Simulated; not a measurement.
Fluorite LaH2, treated with r²SCAN+rVV10 (plane waves, PAW).

Settings: plane-wave cutoff 560 eV, 18×18×18 k mesh, Fermi–Dirac smearing 0.05 eV, scalar-relativistic PAW data made under PBE.

Computed at the level's own relaxed cell.

Problem. Give the computed lattice parameter a.

Solution. 
- lattice parameter a: 5.647 Å

The run finds no gap.

Note: the relaxation could not lower the start's symmetry, so the cell can be a saddle point above a distorted one.

Spin–orbit coupling is not included; it can open a gap where bands touch, and shift volumes and moduli.

Computed values are for the static lattice.
